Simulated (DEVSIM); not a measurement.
System: Ti/ZrO2/SiO2/p-Si capacitor, at 250 K.

```
layer (left to right)  material  thickness (nm)  Na (cm⁻³)
---------------------  --------  --------------  ---------
1                          ZrO2            2.40          -
2                          SiO2           0.520          -
3                            Si            3900     1.1e15
```

Metal gate on the left, work function 4.33 eV. Fixed charge at the semiconductor interface 9.5e10 cm⁻² (in units of +e); no interface traps.

Constants are typed, rounded textbook-type inputs, not results; the design itself was drawn at random and stands for no fabricated device. Values at 300 K; Nc and Nv go as T^1.5, mobilities as T to minus their exponent, the gap by Varshni's rule with the affinity fixed.

| parameter | ZrO2 | SiO2 | Si |
|---|---|---|---|
| gap (eV) | 5.7 | 9 | 1.124 |
| affinity (eV) | 2.6 | 0.9 | 4.05 |
| permittivity | 25 | 3.9 | 11.7 |
| Nc (cm⁻³) | - | - | 2.86e19 |
| Nv (cm⁻³) | - | - | 3.1e19 |
| Varshni α (eV/K) | - | - | 0.000473 |
| Varshni β (K) | - | - | 636 |

Simulated with DEVSIM: 1D Poisson equation in equilibrium, Boltzmann statistics, complete ionisation; no quantum confinement or tunnelling. Metal contacts follow the ideal Schottky-Mott rule: no Fermi-level pinning, no interface dipoles.

**Question.** Tabulate band edges, carrier densities and field at -0.2 V on the gate.

**Answer.** Energies count from the Fermi level of the right contact; mesh points crowd at the junctions.

| x (μm) | Ec (eV) | Ev (eV) | n (cm⁻³) | p (cm⁻³) | field (V/cm) |
|---|---|---|---|---|---|
| 0.000 | 1.930 | -3.770 | < 1e2 | < 1e2 | -1300 |
| 0.0009200 | 1.930 | -3.770 | < 1e2 | < 1e2 | -1300 |
| 0.001840 | 1.930 | -3.770 | < 1e2 | < 1e2 | -1300 |
| 0.002624 | 3.630 | -5.370 | < 1e2 | < 1e2 | -8200 |
| 0.003562 | 0.480 | -0.656 | 4.6e9 | 1400000 | 12000 |
| 0.005690 | 0.483 | -0.654 | 4.1e9 | 1600000 | 12000 |
| 0.01033 | 0.488 | -0.648 | 3.2e9 | 2000000 | 12000 |
| 0.02543 | 0.506 | -0.630 | 1.4e9 | 4600000 | 12000 |
| 0.05337 | 0.537 | -0.599 | 3.2e8 | 2.0e7 | 11000 |
| 0.1143 | 0.602 | -0.534 | 1.6e7 | 4.0e8 | 10000 |
| 0.2470 | 0.721 | -0.416 | 65000 | 9.9e10 | 7800 |
| 0.6794 | 0.905 | -0.231 | < 1e2 | 5.2e14 | 1300 |
| 1.479 | 0.921 | -0.215 | < 1e2 | 1.1e15 | ≈ 0 |
| 2.690 | 0.921 | -0.215 | < 1e2 | 1.1e15 | ≈ 0 |
| 3.479 | 0.921 | -0.215 | < 1e2 | 1.1e15 | ≈ 0 |
| 3.709 | 0.921 | -0.215 | < 1e2 | 1.1e15 | ≈ 0 |
| 3.812 | 0.921 | -0.215 | < 1e2 | 1.1e15 | ≈ 0 |
| 3.862 | 0.921 | -0.215 | < 1e2 | 1.1e15 | ≈ 0 |
| 3.889 | 0.921 | -0.215 | < 1e2 | 1.1e15 | ≈ 0 |
| 3.897 | 0.921 | -0.215 | < 1e2 | 1.1e15 | ≈ 0 |
| 3.901 | 0.921 | -0.215 | < 1e2 | 1.1e15 | ≈ 0 |
| 3.903 | 0.921 | -0.215 | < 1e2 | 1.1e15 | ≈ 0 |
